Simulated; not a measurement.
Input and output of a self-consistent single point for La2O3 (P-3m1, 5 atoms in the cell) (unnamed code).

Method of the run: HSE06, default PAW files made with PBE (plane waves; the unnamed code).

```
La2O3
1.0
    3.93078     0.00000     0.00000
   -1.96539     3.40415     0.00000
    0.00000     0.00000     6.11195
La O
2 3
Direct
  0.66667   0.33333   0.75376
  0.33333   0.66667   0.24624
  0.66667   0.33333   0.35411
  0.33333   0.66667   0.64589
  0.00000   0.00000   0.00000
```

Reference input (self-consistent single point, DFT, HSE06, plane waves, default PAW files made with PBE): basis.ecutwfc = 30.9 Ry; kpoints.mp_grid.grid = 5 5 3; hamiltonian.xc = hse06; hamiltonian.pseudopotentials = {kind: paw} (the program's default PAW files); scf.occupations.method = gaussian; scf.occupations.width = 0.0007 Ry. This run's input differs from it in these lines:

Unnamed-code input:
```diff
@@ -12,3 +12,3 @@
 basis:
-  ecutwfc: 30.9 Ry
+  ecutwfc: 18.4 Ry
 kpoints:
```

The program printed (abridged):

```
   [... inner SCF lines left out ...]
SCF 1 stopped early in 5 iterations: F = -14206.069601 eV  dr2 = 1.37e-3
Functional: x = pbe(κ = 0.804, μ = 0.2195149727645171) + 0.25 (exact − pbe) at short range (hse, ω = 0.20786987370883472 Å⁻¹), c = pbe(β = 0.06672455060314922); HSE06 as pw.x's `hse` composes it (authors' and Libxc's form: `xc: wpbeh`)
Exchange kernel: α = 0.2500, screened, ω = 0.2079 Å⁻¹, Wigner–Seitz truncation, v(0) = 1043.8266 eV·Å³, q-mesh 5×5×3, nearest image of the exchange supercell L = 18.34 Å, pair-density grid 18×18×27, without the augmentation charges, whose exchange [...]
   [... lines left out ...]
hybrid outer 2: dexx = +3.717e-6 eV, tail = 6.57e-8 eV, Δε = 8.02e-3 eV (about 2.08e-4 eV left of the loop's levels), ΔF = 9.73e-3 eV/Å (tail 1.33e-3)
Exchange kernel: α = 0.2500, screened, ω = 0.2079 Å⁻¹, Wigner–Seitz truncation, v(0) = 1043.8266 eV·Å³, q-mesh 5×5×3, nearest image of the exchange supercell L = 18.34 Å, pair-density grid 18×18×27, without the augmentation charges, whose exchange [...]
SCF 4 converged in 2 iterations: F = -14215.000430 eV  dr2 = 4.94e-10
hybrid outer 3: dexx = +1.874e-9 eV, tail = 1.19e-9 eV, Δε = 1.28e-4 eV (about 2.13e-5 eV left of the loop's levels), ΔF = 1.04e-4 eV/Å (tail 2.08e-4)
hybrid SCF converged: 3 outer / 17 inner (+5 warm-up), last move |dexx| = 1.87e-9 eV, tail = 1.19e-9 eV
Stability not checked (fock_operator)
Free energy (F): -14215.000430 eV
Frozen-core exchange: fock
Internal energy: -14215.000430 eV  (E = F + TS)
E sigma→0 (E₀):  -14215.000430 eV
Fermi energy:    11.453073 eV
--- Forces (eV/Å), atoms counted from 1 ---
  atom   1  La     0.00000000     0.00000000     0.05299101
  atom   2  La     0.00000000    -0.00000000    -0.05299101
  atom   3  O     -0.00000000     0.00000000     0.04934444
  atom   4  O     -0.00000000    -0.00000000    -0.04934444
  atom   5  O     -0.00000000     0.00000000     0.00000000
--- Stress (GPa, compression-positive) ---
        0.222819      -0.000000       0.000000
       -0.000000       0.222819       0.000000
        0.000000       0.000000       1.253108
  P = ⅓ Tr σ = 0.5662 GPa (5.662 kbar)
  The stress holds the Pulay correction. Without it, at fixed plane waves, as pw.x and ABINIT print it: P = -50.5031 GPa
```

The run converged, with 22 iterations in all over 4 SCF loops. Against the reference run the free energy goes up by 1.12 eV/atom, the pressure goes from -0.60 to 0.57 GPa, the largest force goes from 0.142 to 0.053 eV/Å in size (all non-zero forces reverse their direction: on the first La atom, from -0.142 to +0.053 eV/Å along z) and the gap on the mesh goes from 5.490 to 5.465 eV.

The starting cell comes from a database of computed structures (which also holds hypothetical and non-ambient phases and stackings), without a prior relaxation at this level. The unnamed code's pressure includes its estimate of the finite-basis (Pulay) stress. Without the estimate this run gives -50.50 GPa. The cutoff lies below the one recommended for these files.
